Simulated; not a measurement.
Starting structure for a constructed model of the (0001) surface of hcp Ti, a layer of Ni in place of the second plane (bottom of the slab: a bare face, its two planes held).

```xyz
6
Lattice="2.9386 0.0000 0.0000 -1.4693 2.5449 0.0000 0.0000 0.0000 27.5000" Properties=species:S:1:pos:R:3 pbc="T T T"
Ti     1.4693     0.8483     8.1516
Ti     0.0000     1.6966    10.4774
Ti     1.4693     0.8483    12.8031
Ti     0.0000     1.6966    15.1289
Ni     1.4693     0.8483    17.2386
Ti     0.0000     1.6966    19.3484
```

The numbers are results of PBE (plane waves to 420 eV, PAW), not measurements.

Model: 6-atom slab, 11.2 Å thick at the start, 15x15x1 mesh, Fermi-Dirac 0.1 eV, dipole correction, 2 atoms held, the rest relaxed; start symmetry kept, larger cells not searched; spin-polarised, no spin-orbit, no U. Held atoms (counted from 1): 1, 2.

Which atoms move most when this structure relaxes, how far, and what energy is gained?

the energy falls by 0.19 eV. The run ends with opposite moments on the two outer Ti planes (Ti1 -0.5 μB, Ti6 +0.4 μB), which nearly cancel to a net 0.1 μB a cell; other magnetic orders were not compared here. In PBE it lies 0.06 eV a 1x1 cell over the lowest computed structure of the same composition (a layer of Ni in place of the third plane). Moves over a fifth of the largest (Å, atoms counted from 1):

| atom | Δx | Δy | Δz |
|---|---|---|---|
| Ti6 | 0.00 | 0.00 | -0.39 |
| Ni5 | 0.00 | 0.00 | -0.09 |

Path of the relaxation:

| step | E − E_final (eV) | largest force component (eV/Å) |
|---|---|---|
| 1 | 0.188 | 0.874 |
| 2 | 0.031 | 0.391 |
| 3 | 0.002 | 0.129 |
| 4 | 0.000 | 0.049 |
| 5 | 0.000 | 0.040 |
| 6 | 0.000 | 0.001 |
